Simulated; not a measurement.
Ga2O3, pressure series

Start from Ga₂O₃ (space group C2/m, No. 12).

```
Ga2O3
1.0
    6.12784    -1.51953     0.00000
    6.12784     1.51953     0.00000
   -1.38609     0.00000     5.64055
Ga O
4 6
Cartesian
  0.00775   0.00000   4.48305
 10.86185   0.00000   1.15750
  7.63727   0.00000   1.77381
  3.23233   0.00000   3.86674
  1.86127   0.00000   0.61571
  9.00833   0.00000   5.02484
  1.34332   0.00000   3.17858
  9.52628   0.00000   2.46197
  5.72715   0.00000   1.44532
  5.14245   0.00000   4.19524
```

Cell and atoms are relaxed at each pressure, from the beta phase. Between 15 and 22.5 GPa the relaxation collapses into a denser structure with the same space group, so the last two rows don't continue the compression of the beta phase.

The values are results of an electronic-structure code, r2SCAN, PAW, cutoff 500 eV, without spin-orbit coupling, not measurements.

| change | band gap | volume per atom | smallest direct gap |
|---|---|---|---|
| base | 3.02 eV | 10.50 Å³ | 3.05 eV |
| pressure −2 GPa | 2.93 eV | 10.62 Å³ | 2.96 eV |
| pressure −1 GPa | 2.98 eV | 10.56 Å³ | 3.01 eV |
| pressure 0.9 GPa | 3.06 eV | 10.45 Å³ | 3.09 eV |
| pressure 2.1 GPa | 3.11 eV | 10.39 Å³ | 3.15 eV |
| pressure 4.5 GPa | 3.22 eV | [?] | 3.25 eV |
| pressure 9 GPa | [?] | 10.03 Å³ | 3.43 eV |
| pressure 15 GPa | 3.63 eV | 9.76 Å³ | [?] |
| pressure 22.5 GPa | 3.89 eV | 9.13 Å³ | 3.91 eV |
| pressure 30 GPa | 4.08 eV | 8.89 Å³ | 4.11 eV |

Q: Fill in the withheld entries from the trend.

A: 
- pressure 4.5 GPa, volume per atom: 10.26 Å³
- pressure 9 GPa, band gap: 3.40 eV
- pressure 15 GPa, smallest direct gap: 3.65 eV

Load acts through the strain it causes; cell and atoms are relaxed under it. No phonon test of stability was made. Other competing high-pressure phases were not computed, and the pressure of the collapse is not an equilibrium transition pressure.
